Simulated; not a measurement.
We consider L1₂ (Cu3Au-type) Pt3Co, described by r²SCAN-D4 (PAW).

Numerical settings: plane-wave cutoff 560 eV, 14×14×14 k mesh, Fermi–Dirac smearing 0.05 eV, spin-polarised with parallel moments, scalar-relativistic PAW data made under PBE.

Equation-of-state points:

```csv
V (Å³/atom),E − E_lowest (meV/atom)
13.518,45.58
13.806,19.38
14.094,4.62
14.381,0.00
14.669,4.34
14.956,16.59
15.244,35.83
```

Problem. Estimate the bulk modulus and its pressure derivative from these points.

Solution. V0 = 14.380 Å³/atom, B0 = 249 GPa, B′ = 5.1 (fit to the energies at full precision).

Spin–orbit coupling is not included.

The computed numbers hold no vibrational or temperature effects.

The program is a first-principles code.
